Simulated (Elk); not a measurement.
Worked example: self-consistent single point of LaS (Fm-3m, 2 atoms in the cell) in Elk.

Method: PBEsol, all-electron FP-LAPW, Elk's shipped species files, APW+lo basis with extra local orbitals in Elk.

```
LaS
1.0
    0.00000     2.95043     2.95043
    2.95043     0.00000     2.95043
    2.95043     2.95043     0.00000
La S
1 1
Cartesian
  0.00000   0.00000   0.00000
  2.95043   2.95043   2.95043
```

Reference input (self-consistent single point, DFT, PBEsol, all-electron FP-LAPW, Elk's shipped species files, APW+lo basis with extra local orbitals): xctype = 22; rgkmax = 7.5; swidth = 0.00367493 Ha; ngridk = 5 5 5; tforce = true; gmaxvr = 18 1/bohr; lmaxapw = 10; lmaxo = 8; nxlo = 2; lorbcnd = true; lradstp = 2; nrmtscf = 2. This run's input differs from it in these lines:

```diff
@@ -39,2 +39,8 @@
 
+epspot
+  3.7e-16
+
+epsengy
+  3.7e-14
+
 maxscl
```

Log, with long lists cut:

```
│ Self-consistent loop started │
│ Loop number : 1 │
 total energy                :     -8904.16295997
│ Loop number : 2 │
 total energy                :     -8904.09514594
RMS change in Kohn-Sham potential (target) :   0.2134738191     (  0.3700000000E-15)
Absolute change in total energy (target)   :   0.6781403676E-01 (  0.3700000000E-13)
│ Loop number : 3 │
 total energy                :     -8902.69578727
RMS change in Kohn-Sham potential (target) :   0.1898113218     (  0.3700000000E-15)
Absolute change in total energy (target)   :    1.416312174     (  0.3700000000E-13)
│ Loop number : 4 │
   [... lines left out ...]
Absolute change in total energy (target)   :   0.3938112059E-07 (  0.3700000000E-13)
│ Loop number : 98 │
 total energy                :     -8893.14441962
RMS change in Kohn-Sham potential (target) :   0.2942718643E-08 (  0.3700000000E-15)
Absolute change in total energy (target)   :   0.5235779099E-07 (  0.3700000000E-13)
│ Loop number : 99 │
 total energy                :     -8893.14441953
RMS change in Kohn-Sham potential (target) :   0.2912776631E-08 (  0.3700000000E-15)
Absolute change in total energy (target)   :   0.6937079888E-07 (  0.3700000000E-13)
│ Loop number : 100 │
Reached self-consistent loops maximum

Energies :
 Fermi                       :     0.338828810521
 total energy                :     -8893.14441959

Density of states at Fermi energy :    32.67628123
 (states/Hartree/unit cell)

Estimated indirect band gap :   0.8669435362E-02
 from k-point     10 to k-point      2
Estimated direct band gap   :   0.4385446465E-01
 at k-point     10

   [... lines left out ...]
   atom    1                 :    14.56070427     (  0.7137761859E-04)
 total in muffin-tins        :    69.16404772
 total calculated charge     :    72.99961760
 total charge                :    73.00000000
 error                       :   0.3823962752E-03

│ Self-consistent loop stopped │

Forces :
 species :    1 (La)
  atom :    1
   Hellmann-Feynman          :     0.00000000   -0.00000000   -0.00000000
   IBS                       :    -0.00000000    0.00000000    0.00000000
   total force               :    -0.00000000    0.00000000    0.00000000
   total magnitude           :     0.00000000
 species :    2 (S)
  atom :    1
   Hellmann-Feynman          :    -0.00000000    0.00000000   -0.00000000
   IBS                       :     0.00000000   -0.00000000    0.00000000
   total force               :     0.00000000   -0.00000000   -0.00000000
   total magnitude           :     0.00000000
```

The run ended unconverged after 100 iterations: the requested targets lie below the numerical noise, and with the default targets the same input converges in 15. LaS is a metal here, with a finite density of states at the Fermi energy; the "estimated" band gaps in the log are only level spacings on the 5×5×5 k-mesh.

The starting cell comes from a database of computed structures (which also holds hypothetical and non-ambient phases and stackings), without a prior relaxation at this level. Its lattice was rescaled by up to half a per cent. Values depend on the basis (sphere radii, cutoffs, local orbitals), which need not be converged.

Cost on one core of a shared machine: roughly 2 min.
